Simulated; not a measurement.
## Na, pressure series

The reference is Na in the hcp (Mg type) structure (space group P6_3/mmc, No. 194; a = 3.7181 Å, c = 6.0752 Å).

Cell and atoms are relaxed at each pressure.

The values are results of PBEsol, no spin-orbit coupling, not measurements.

| pressure (GPa) | volume per atom (Å³/atom) |
|---|---|
| -1 | 43.323 |
| 0 | 36.367 |
| 0.3 | ? |
| 0.7 | 33.600 |
| 1.5 | 31.419 |
| 3 | 28.496 |
| 5 | 25.878 |
| 7.5 | 23.632 |
| 10 | 21.999 |

Task: Fit the third-order Birch–Murnaghan form P(V) = (3B₀/2)[(V₀/V)^(7/3) − (V₀/V)^(5/3)]·[1 + (3/4)(B₀′ − 4)((V₀/V)^(2/3) − 1)] (squares taken in P) to the rows shown and predict the withheld row.

Result: Least squares on the printed values gives V₀ = 36.321 Å³/atom, B₀ = 7.84 GPa, B₀′ = 3.8; this predicts 35.044 Å³/atom, and the run gives 35.036 Å³/atom, 0.008 lower.

Load acts through the strain it causes; cell and atoms are relaxed under it. Stability against distortions was not tested. Competing high-pressure phases were not computed. This is not the structure that Na has at room temperature and ambient pressure.
